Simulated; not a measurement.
**PbF2: energy against volume**

PbF2 (fluorite, Fm-3m, 18.007 Å³/atom at rest, cube axes along x, y and z) under an equal strain ε along all three axes. PBE in a plane-wave DFT program (PAW, default set), 420 eV, 10×10×10 Γ-centred mesh, Fermi-Dirac smearing 0.05 eV; ions are relaxed within the symmetry of each cell.

Here V stands for volume and E for E less E0.

| volume (Å³/atom) | E less E0 (meV/atom) | pressure (GPa) |
|---|---|---|
| 16.948 | 14.52 | 4.66 |
| 17.209 | 8.03 | 3.36 |
| 17.472 | 3.51 | 2.16 |
| 17.738 | 0.87 | 1.04 |
| 18.007 | 0.00 | 0.00 |
| 18.278 | 0.80 | -0.96 |
| 18.552 | 3.24 | -1.85 |
| 18.829 | 7.14 | -2.67 |
| 19.109 | 12.47 | -3.43 |
| 19.676 | ? | ? |

The 9 complete rows are fitted with the third-order Birch-Murnaghan form, a cubic in V^(-2/3), E against V. With u = V^(-2/3) - 0.146, the rows have u = 0.005561, 0.004025, 0.002515, 0.001027, -0.000441, -0.001883, -0.003306, -0.004709, -0.006092. Least squares gives E = 0.083 + 355.8·u + 397922·u² + 919090·u³. Residuals (row less fit): -0.005, 0.008, 0.001, 0.001, -0.003, -0.018, 0.017, 0.005, -0.006; standard error 0.012 (degrees of freedom: 5). Its minimum lies at u = -0.000448, so V0 = (0.145552)^(-3/2) = 18.01. There d²E/du² = 793400 and d³E/du³ = 5515000, so B0 = (4/9) × 18.01^(-7/3) × 793400 × 0.160218 = 66.5 GPa (the last factor turns the table's units into GPa).

### Question
What does the fit predict for E at V = 19.676, and how far is the calculated value from it?

### Answer
u = -0.008793, so E = 0.083 + 355.8 × (-0.008793) + 397922 × (-0.008793)² + 919090 × (-0.008793)³ = 27.096 meV/atom. The calculation gives 27.06 meV/atom, 0.036 meV/atom below the prediction (0.1 % of the range of E in the table). The row lies outside the fitted rows, so this is an extrapolation. From the scatter of the fitted rows alone, a prediction at this place has a standard error of 0.050 meV/atom, so the miss is 0.7 times that.

Other structures, which can take over under pressure, weren't tried. PbF2 is here the β form. Rows are the converged runs of the series near zero and its far end; series whose fitted rows scatter by over a few per cent of the range, as at a crossing or softening among them, aren't shown in this form.
